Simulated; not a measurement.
Consider the work of separation: the energy to part the stack into its two relaxed parts, divided by the in-plane area. Reaction: cell C → cell A + cell B.

Cell A: a slab of CoSn (P6/mmm) cut along (0001), 60 atoms, hexagonal cell of 5.29 Å (24.2 Å²), symmetry P6mm within 0.02 Å, 40.8 Å thick under 16 Å of vacuum, in-plane vectors held at the crystal's; planes from bottom to top: (Sn2 | Co3Sn) × 10, its two faces unlike (dipole correction applied); all atoms within 0.5 Å of the crystal's sites, in a cell too small to show a reconstruction; spin state with PBE: parallel moments, net moment 3.5 μB a cell, k-point mesh 8×8×1.
```yaml
crystal:
  lattice:
    - [5.28968, 0.00000, 0.00000]
    - [2.64484, 4.58100, 0.00000]
    - [0.00000, 0.00000, 56.33069]
  atoms:
    - { symbol: Co, position: [0.50000, 0.50000, 0.17978] }
    - { symbol: Co, position: [0.50000, 0.00000, 0.17978] }
    - { symbol: Co, position: [0.00000, 0.50000, 0.17978] }
    - { symbol: Sn, position: [0.33333, 0.33333, 0.14104] }
    - { symbol: Sn, position: [0.66667, 0.66667, 0.14104] }
    - { symbol: Sn, position: [0.00000, 0.00000, 0.17867] }
    - { symbol: Co, position: [0.50000, 0.50000, 0.25498] }
    - { symbol: Co, position: [0.50000, 0.00000, 0.25498] }
    - { symbol: Co, position: [0.00000, 0.50000, 0.25498] }
    - { symbol: Sn, position: [0.33333, 0.33333, 0.21727] }
    - { symbol: Sn, position: [0.66667, 0.66667, 0.21727] }
    - { symbol: Sn, position: [0.00000, 0.00000, 0.25511] }
    - { symbol: Co, position: [0.50000, 0.50000, 0.33032] }
    - { symbol: Co, position: [0.50000, 0.00000, 0.33032] }
    - { symbol: Co, position: [0.00000, 0.50000, 0.33032] }
    - { symbol: Sn, position: [0.33333, 0.33333, 0.29268] }
    - { symbol: Sn, position: [0.66667, 0.66667, 0.29268] }
    - { symbol: Sn, position: [0.00000, 0.00000, 0.33036] }
    - { symbol: Co, position: [0.50000, 0.50000, 0.40571] }
    - { symbol: Co, position: [0.50000, 0.00000, 0.40571] }
    - { symbol: Co, position: [0.00000, 0.50000, 0.40571] }
    - { symbol: Sn, position: [0.33333, 0.33333, 0.36803] }
    - { symbol: Sn, position: [0.66667, 0.66667, 0.36803] }
    - { symbol: Sn, position: [0.00000, 0.00000, 0.40568] }
    - { symbol: Co, position: [0.50000, 0.50000, 0.48107] }
    - { symbol: Co, position: [0.50000, 0.00000, 0.48107] }
    - { symbol: Co, position: [0.00000, 0.50000, 0.48107] }
    - { symbol: Sn, position: [0.33333, 0.33333, 0.44338] }
    - { symbol: Sn, position: [0.66667, 0.66667, 0.44338] }
    - { symbol: Sn, position: [0.00000, 0.00000, 0.48108] }
    - { symbol: Co, position: [0.50000, 0.50000, 0.55643] }
    - { symbol: Co, position: [0.50000, 0.00000, 0.55643] }
    - { symbol: Co, position: [0.00000, 0.50000, 0.55643] }
    - { symbol: Sn, position: [0.33333, 0.33333, 0.51875] }
    - { symbol: Sn, position: [0.66667, 0.66667, 0.51875] }
    - { symbol: Sn, position: [0.00000, 0.00000, 0.55642] }
    - { symbol: Co, position: [0.50000, 0.50000, 0.63179] }
    - { symbol: Co, position: [0.50000, 0.00000, 0.63179] }
    - { symbol: Co, position: [0.00000, 0.50000, 0.63179] }
    - { symbol: Sn, position: [0.33333, 0.33333, 0.59410] }
    - { symbol: Sn, position: [0.66667, 0.66667, 0.59410] }
    - { symbol: Sn, position: [0.00000, 0.00000, 0.63177] }
    - { symbol: Co, position: [0.50000, 0.50000, 0.70714] }
    - { symbol: Co, position: [0.50000, 0.00000, 0.70714] }
    - { symbol: Co, position: [0.00000, 0.50000, 0.70714] }
    - { symbol: Sn, position: [0.33333, 0.33333, 0.66949] }
    - { symbol: Sn, position: [0.66667, 0.66667, 0.66949] }
    - { symbol: Sn, position: [0.00000, 0.00000, 0.70710] }
    - { symbol: Co, position: [0.50000, 0.50000, 0.78263] }
    - { symbol: Co, position: [0.50000, 0.00000, 0.78263] }
    - { symbol: Co, position: [0.00000, 0.50000, 0.78263] }
    - { symbol: Sn, position: [0.33333, 0.33333, 0.74484] }
    - { symbol: Sn, position: [0.66667, 0.66667, 0.74484] }
    - { symbol: Sn, position: [0.00000, 0.00000, 0.78265] }
    - { symbol: Co, position: [0.50000, 0.50000, 0.85796] }
    - { symbol: Co, position: [0.50000, 0.00000, 0.85796] }
    - { symbol: Co, position: [0.00000, 0.50000, 0.85796] }
    - { symbol: Sn, position: [0.33333, 0.33333, 0.82012] }
    - { symbol: Sn, position: [0.66667, 0.66667, 0.82012] }
    - { symbol: Sn, position: [0.00000, 0.00000, 0.86515] }
```

Cell B: a slab of CoSn (P6/mmm) cut along (0001), 30 atoms, hexagonal cell of 5.29 Å (24.2 Å²), symmetry P6mm within 0.02 Å, 19.6 Å thick under 16 Å of vacuum, in-plane vectors held at the crystal's; planes from bottom to top: (Sn2 | Co3Sn) × 5, its two faces unlike (dipole correction applied); all atoms within 0.5 Å of the crystal's sites, in a cell too small to show a reconstruction; spin state with PBE: parallel moments, net moment 3.5 μB a cell, k-point mesh 8×8×1.
```
CELL_PARAMETERS angstrom
      5.28968     0.00000     0.00000
      2.64484     4.58100     0.00000
      0.00000     0.00000    35.10401
ATOMIC_POSITIONS crystal
  Co 0.50000 0.50000 0.28831
  Co 0.50000 0.00000 0.28831
  Co 0.00000 0.50000 0.28831
  Sn 0.33333 0.33333 0.22613
  Sn 0.66667 0.66667 0.22613
  Sn 0.00000 0.00000 0.28652
  Co 0.50000 0.50000 0.40899
  Co 0.50000 0.00000 0.40899
  Co 0.00000 0.50000 0.40899
  Sn 0.33333 0.33333 0.34846
  Sn 0.66667 0.66667 0.34846
  Sn 0.00000 0.00000 0.40917
  Co 0.50000 0.50000 0.52987
  Co 0.50000 0.00000 0.52987
  Co 0.00000 0.50000 0.52987
  Sn 0.33333 0.33333 0.46951
  Sn 0.66667 0.66667 0.46951
  Sn 0.00000 0.00000 0.52986
  Co 0.50000 0.50000 0.65107
  Co 0.50000 0.00000 0.65107
  Co 0.00000 0.50000 0.65107
  Sn 0.33333 0.33333 0.59040
  Sn 0.66667 0.66667 0.59040
  Sn 0.00000 0.00000 0.65107
  Co 0.50000 0.50000 0.77199
  Co 0.50000 0.00000 0.77199
  Co 0.00000 0.50000 0.77199
  Sn 0.33333 0.33333 0.71124
  Sn 0.66667 0.66667 0.71124
  Sn 0.00000 0.00000 0.78353
```

Cell C: a slab of CoSn (P6/mmm) cut along (0001), 90 atoms, hexagonal cell of 5.29 Å (24.2 Å²), symmetry P6mm within 0.02 Å, 62.0 Å thick under 16 Å of vacuum, in-plane vectors held at the crystal's; planes from bottom to top: (Sn2 | Co3Sn) × 15, its two faces unlike (dipole correction applied); all atoms within 0.5 Å of the crystal's sites, in a cell too small to show a reconstruction; spin state with PBE: parallel moments, net moment 3.5 μB a cell, k-point mesh 8×8×1.
```xyz
90
Lattice="5.2897 0.0000 0.0000 2.6448 4.5810 0.0000 0.0000 0.0000 77.5574" Properties=species:S:1:pos:R:3 pbc="T T T"
Co     3.9673     2.2905    10.1279
Co     2.6448     0.0000    10.1279
Co     1.3224     2.2905    10.1279
Sn     2.6448     1.5270     7.9455
Sn     5.2897     3.0540     7.9455
Sn     0.0000     0.0000    10.0650
Co     3.9673     2.2905    14.3638
Co     2.6448     0.0000    14.3638
Co     1.3224     2.2905    14.3638
Sn     2.6448     1.5270    12.2397
Sn     5.2897     3.0540    12.2397
Sn     0.0000     0.0000    14.3712
Co     3.9673     2.2905    18.6079
Co     2.6448     0.0000    18.6079
Co     1.3224     2.2905    18.6079
Sn     2.6448     1.5270    16.4873
Sn     5.2897     3.0540    16.4873
Sn     0.0000     0.0000    18.6100
Co     3.9673     2.2905    22.8548
Co     2.6448     0.0000    22.8548
Co     1.3224     2.2905    22.8548
Sn     2.6448     1.5270    20.7321
Sn     5.2897     3.0540    20.7321
Sn     0.0000     0.0000    22.8535
Co     3.9673     2.2905    27.1004
Co     2.6448     0.0000    27.1004
Co     1.3224     2.2905    27.1004
Sn     2.6448     1.5270    24.9771
Sn     5.2897     3.0540    24.9771
Sn     0.0000     0.0000    27.1006
Co     3.9673     2.2905    31.3456
Co     2.6448     0.0000    31.3456
Co     1.3224     2.2905    31.3456
Sn     2.6448     1.5270    29.2229
Sn     5.2897     3.0540    29.2229
Sn     0.0000     0.0000    31.3455
Co     3.9673     2.2905    35.5913
Co     2.6448     0.0000    35.5913
Co     1.3224     2.2905    35.5913
Sn     2.6448     1.5270    33.4686
Sn     5.2897     3.0540    33.4686
Sn     0.0000     0.0000    35.5913
Co     3.9673     2.2905    39.8369
Co     2.6448     0.0000    39.8369
Co     1.3224     2.2905    39.8369
Sn     2.6448     1.5270    37.7140
Sn     5.2897     3.0540    37.7140
Sn     0.0000     0.0000    39.8369
Co     3.9673     2.2905    44.0823
Co     2.6448     0.0000    44.0823
Co     1.3224     2.2905    44.0823
Sn     2.6448     1.5270    41.9595
Sn     5.2897     3.0540    41.9595
Sn     0.0000     0.0000    44.0822
Co     3.9673     2.2905    48.3276
Co     2.6448     0.0000    48.3276
Co     1.3224     2.2905    48.3276
Sn     2.6448     1.5270    46.2051
Sn     5.2897     3.0540    46.2051
Sn     0.0000     0.0000    48.3279
Co     3.9673     2.2905    52.5731
Co     2.6448     0.0000    52.5731
Co     1.3224     2.2905    52.5731
Sn     2.6448     1.5270    50.4505
Sn     5.2897     3.0540    50.4505
Sn     0.0000     0.0000    52.5730
Co     3.9673     2.2905    56.8184
Co     2.6448     0.0000    56.8184
Co     1.3224     2.2905    56.8184
Sn     2.6448     1.5270    54.6953
Sn     5.2897     3.0540    54.6953
Sn     0.0000     0.0000    56.8173
Co     3.9673     2.2905    61.0627
Co     2.6448     0.0000    61.0627
Co     1.3224     2.2905    61.0627
Sn     2.6448     1.5270    58.9418
Sn     5.2897     3.0540    58.9418
Sn     0.0000     0.0000    61.0606
Co     3.9673     2.2905    65.3155
Co     2.6448     0.0000    65.3155
Co     1.3224     2.2905    65.3155
Sn     2.6448     1.5270    63.1867
Sn     5.2897     3.0540    63.1867
Sn     0.0000     0.0000    65.3163
Co     3.9673     2.2905    69.5588
Co     2.6448     0.0000    69.5588
Co     1.3224     2.2905    69.5588
Sn     2.6448     1.5270    67.4270
Sn     5.2897     3.0540    67.4270
Sn     0.0000     0.0000    69.9637
```

All numbers come from an electronic-structure code, plane waves with PAW, the program's default PAW set, cutoff 420 eV. The structures are at rest with PBE, within the held lattices. Neutral cells; Fermi-Dirac smearing of at most 0.10 eV in the solids, energies taken to zero width. Larger cells are relaxed from a start prepared with the learned potential CHGNet, on a coarser mesh till forces fall under 0.03 eV/Å, which some starts already meet. A dispersion term (D3(BJ), or D4 for r2SCAN) was computed beside these levels and is taken off wherever the name lacks it. No zero-point or thermal terms. No structure search was made; lower ones may exist. The runs are scalar-relativistic, without spin-orbit coupling. Spin states are those reached from the starting moments, not proven ground states. Values are for these cell sizes.

Task: What is the computed value (PBE)?

Result: 2.15 J/m², for cell C → cell A + cell B.
